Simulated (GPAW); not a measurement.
Input and output of a self-consistent single point for BiClO (P4/nmm, 6 atoms in the cell) (GPAW)

Computed with PBEsol, GPAW PAW datasets PBEsol (made by gpaw-setup) (plane waves; GPAW).

Input as run:

```python
from ase import Atoms
from ase.units import GPa
from gpaw import GPAW

atoms = Atoms(['Bi', 'Bi', 'Cl', 'Cl', 'O', 'O'],
              cell=[[3.893400, 0.000000, 0.000000],
                    [0.000000, 3.893400, 0.000000],
                    [0.000000, 0.000000, 7.493190]],
              scaled_positions=[[0.000000, 0.500000, 0.832300],
                                [0.500000, 0.000000, 0.167700],
                                [0.500000, 0.000000, 0.653580],
                                [0.000000, 0.500000, 0.346420],
                                [0.000000, 0.000000, 0.000000],
                                [0.500000, 0.500000, 0.000000]],
              pbc=True)

calc = GPAW(mode={'name': 'pw', 'ecut': 950},
            xc='PBEsol',
            kpts={'size': (5, 5, 2), 'gamma': True},
            occupations={'name': 'fermi-dirac', 'width': 0.02},
            nbands=-4,
            convergence={'bands': -2},
            symmetry={'symmorphic': False, 'tolerance': 0.0005},
            maxiter=150,
            txt='-')

atoms.calc = calc

energy = atoms.get_potential_energy()
print('Energy (eV):', round(energy, 6))
forces = atoms.get_forces()
print('Forces (eV/Ang):')
print(forces.round(5))
stress = atoms.get_stress()
print('Stress (GPa, Voigt):', (stress / GPa).round(4))
```

Log, with long lists cut:

```
Input parameters:
  convergence: {bands: -2}
  kpts: {gamma: True,
         size: (5, 5, 2)}
  maxiter: 150
  mode: {ecut: 950,
         name: pw}
  nbands: -4
  occupations: {name: fermi-dirac,
                width: 0.02}
  symmetry: {symmorphic: False,
             tolerance: 0.0005}
  xc: PBEsol

species:
  Bi:
    name: Bismuth
    Z: 83.0
    valence: 15
    core: 68
    charge: 0.0
    file: Bi.PBEsol.gz

    # Using partial waves for Bi as LCAO basis

  Cl:
    name: Chlorine
    Z: 17.0
    valence: 7
    core: 10
    charge: 0.0
    file: Cl.PBEsol.gz

    # Using partial waves for Cl as LCAO basis

  O:
    name: Oxygen
    Z: 8.0
    valence: 6
    core: 2
    charge: 0.0
    file: O.PBEsol.gz

    # Using partial waves for O as LCAO basis

Reference energy: -1198527.934707  # eV

Spin-paired calculation

Convergence criteria:
 Maximum [total energy] change in last 3 cyles: 0.0005 eV / valence electron
 Maximum integral of absolute [dens]ity change: 0.0001 electrons / valence electron
 Maximum integral of absolute [eigenst]ate change: 4e-08 eV^2 / valence electron
 Maximum number of scf [iter]ations: 150

Symmetries present (total): 16
Symmetries with fractional translations: 8
50 k-points: 5 x 5 x 2 Monkhorst-Pack grid + [0.000000,0.000000,1/4]
12 k-points in the irreducible part of the Brillouin zone
       k-points in crystal coordinates                weights
   0:     0.00000000    0.00000000    0.00000000          1/50
   1:     0.00000000    0.00000000    0.50000000          1/50
   2:     0.20000000    0.00000000    0.00000000          4/50
   [... 7 lines left out ...]
          ...
  11:     0.40000000    0.40000000    0.50000000          4/50

Wave functions: Plane wave expansion
  Cutoff energy: 950.000 eV
  Number of coefficients (min, max): 7526, 7590
  Pulay-stress correction: 0.000000 eV/Ang^3 (de/decut=0.000000)

Occupation numbers: Fermi-Dirac:
  width: 0.0200  # eV

Eigensolver

Densities:
  Coarse grid: 28*28*54 grid
  Fine grid: 56*56*108 grid
  Total Charge: 0.000000

Density mixing:
  Method: separate
  Backend: pulay
  Linear mixing parameter: 0.05
  old densities: 5
  Damping of long wavelength oscillations: 50

Hamiltonian:
  XC and Coulomb potentials evaluated on a 56*56*108 grid
  External potential:
    NoExternalPotential

XC parameters: PBEsol with 2 nearest neighbor stencil

Number of atoms: 6
Number of atomic orbitals: 34
Number of bands in calculation: 32
Number of valence electrons: 56
Bands to converge: 30

Density initialized from atomic densities
  32 bands from LCAO basis set

Atomic positions and initial magnetic moments

Positions:
   0 Bi     0.000000    1.946700    6.236582    ( 0.0000,  0.0000,  0.0000)
   1 Bi     1.946700    0.000000    1.256608    ( 0.0000,  0.0000,  0.0000)
   2 Cl     1.946700    0.000000    4.897399    ( 0.0000,  0.0000,  0.0000)
   3 Cl     0.000000    1.946700    2.595791    ( 0.0000,  0.0000,  0.0000)
   4 O      0.000000    0.000000    0.000000    ( 0.0000,  0.0000,  0.0000)
   5 O      1.946700    1.946700    0.000000    ( 0.0000,  0.0000,  0.0000)

Unit cell:
           periodic     x           y           z      points  spacing
  1. axis:    yes    3.893400    0.000000    0.000000    28     0.1391
  2. axis:    yes    0.000000    3.893400    0.000000    28     0.1391
  3. axis:    yes    0.000000    0.000000    7.493190    54     0.1388

  Lengths:   3.893400   3.893400   7.493190
  Angles:   90.000000  90.000000  90.000000

Effective grid spacing dv^(1/3) = 0.1390

     iter     time        total  log10-change:
                         energy   eigst   dens
iter:   1 --:--:--   -36.789992   -0.06
iter:   2 --:--:--   -35.593188   -1.11  -1.04
iter:   3 --:--:--   -33.101099   -0.75  -1.09
iter:   4 --:--:--   -33.005903   -2.11  -1.39
iter:   5 --:--:--   -33.113758   -1.32  -1.45
iter:   6 --:--:--   -32.937254   -1.86  -1.65
iter:   7 --:--:--   -32.884928   -1.97  -1.81
iter:   8 --:--:--   -32.867097   -2.98  -2.21
iter:   9 --:--:--   -32.867150c  -3.76  -2.60
iter:  10 --:--:--   -32.868938c  -3.61  -2.65
iter:  11 --:--:--   -32.865995c  -3.71  -2.60
iter:  12 --:--:--   -32.865819c  -4.03  -2.98
iter:  13 --:--:--   -32.865752c  -5.31  -3.18
iter:  14 --:--:--   -32.865772c  -5.89  -3.23
   [... 2 lines left out ...]
iter:  17 --:--:--   -32.865795c  -6.23  -3.36
iter:  18 --:--:--   -32.865801c  -6.71  -3.46
iter:  19 --:--:--   -32.865803c  -6.28  -3.56
iter:  20 --:--:--   -32.865810c  -6.22  -3.67
iter:  21 --:--:--   -32.865802c  -5.88  -3.92
iter:  22 --:--:--   -32.865802c  -7.58c -4.10c

Converged after 22 iterations.

Dipole moment: (-0.000000, -0.000000, -0.000000) |e|*Ang

Energy contributions relative to reference atoms: (reference = -1198527.934707)

Kinetic:        +64.437590
Potential:      -61.501045
External:        +0.000000
XC:             -33.108552
Entropy (-ST):   -0.000000
Local:           -2.693795
SIC:             +0.000000
--------------------------
Free energy:    -32.865802
Extrapolated:   -32.865802

Showing only first 2 kpts
 Kpt  Band  Eigenvalues  Occupancy
  0    26      3.78048    2.00000
  0    27      3.83881    2.00000
  0    28      7.56064    0.00000
  0    29      8.23758    0.00000

  1    26      4.22252    2.00000
  1    27      4.28514    2.00000
  1    28      7.12827    0.00000
  1    29      7.50137    0.00000

Fermi level: 5.45861

Gap: 2.436 eV
Transition (v -> c):
  (s=0, k=7, n=27, [0.40, 0.00, 0.50]) -> (s=0, k=1, n=28, [0.00, 0.00, 0.50])
Direct/indirect transitions are different
Direct gap: 2.843 eV
Transition at: (s=0, k=1, n=27, [0.00, 0.00, 0.50])
Energy (eV): -32.865802

Forces in eV/Ang:
  0 Bi   -0.00000    0.00000   -0.03136
  1 Bi   -0.00000    0.00000    0.03136
  2 Cl    0.00000    0.00000    0.05247
  3 Cl    0.00000    0.00000   -0.05247
  4 O     0.00000    0.00000    0.00000
  5 O     0.00000    0.00000    0.00000

Stress tensor:
     0.009024     0.000000     0.000000
     0.000000     0.009024     0.000000
     0.000000     0.000000     0.004946
Stress (GPa, Voigt): [1.4458 1.4458 0.7924 0.     0.     0.    ]
```

The run converged in 22 iterations. GPAW prints stress with tension positive.

At such cutoffs GPAW's stress carries a finite-basis (Pulay) error, which enters relaxed cells too; its log prints stress with tension positive.

The starting cell comes from a database of computed structures (which also holds hypothetical and non-ambient phases and stackings), without a prior relaxation at this level. Spin-orbit coupling is off.

Cost on one core of a shared machine: roughly 85 s.
